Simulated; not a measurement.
Start from TiO$_{2}$ in the anatase structure (space group I4_1/amd, No. 141).

```
TiO2
1.0
   -1.89941     1.89941     4.85035
    1.89941    -1.89941     4.85035
    1.89941     1.89941    -4.85035
Ti O
2 4
Direct
  0.75000   0.25000   0.50000
  0.00000   0.00000   0.00000
  0.54355   0.04355   0.50000
  0.79355   0.79355   0.00000
  0.20645   0.20645   0.00000
  0.95645   0.45645   0.50000
```

Cartesian axes are those of the cell as printed.

Level of theory: PBE, no spin-orbit coupling.

For the base:

* **Pressure**: 0.00 GPa

It is then changed as follows: a pure shear with ε_xz = ε_zx = 0.0200; the atoms relax in the strained cell.

Problem. Predict the new pressure.

Solution. The pressure (mean of the normal stresses, compression positive) goes from zero to -0.11 GPa.

Problem. What happens to the largest internal atomic displacement?

Solution. The largest internal atomic displacement is 0.057 Å.

Whether these cells are dynamically stable was not tested. All final runs are without spin polarisation.
